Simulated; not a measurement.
Band offsets of GaAs less AlAs at a (001) junction, both in the zinc blende type on the lattice of AlAs strained by +1 %, plain interfaces, from a 6/6 superlattice relaxed at PBE. Every level ran on that geometry; hybrids on coarser meshes.

Methods: PBE (plane waves to 420 eV, PAW); HSE06 (plane waves to 420 eV, PAW); HSE06 with spin-orbit coupling (plane waves to 420 eV, PAW). Geometries and values that name no level are of the first. Values not marked SOC have no spin–orbit coupling; PBE gaps are too small against experiment. Its k-point mesh 8×8×1, Fermi–Dirac width 0.01 eV. HSE06 ran on meshes of its own (5×5×4, 4×4×1, 4×4×3); its edges and gaps are taken over the mesh and over extra points off it, mostly where PBE has its edges.

```csv
level,valence offset (eV),conduction offset (eV),alignment
HSE06,+0.50,-0.64,type I
HSE06+SOC,+0.51,-0.63,type I
```

Question: Why is there no PBE row?

Answer: PBE closes the gap, or all but closes it, in a layer or in the superlattice, so band counts don't tell its edges and its line-up can't be trusted.
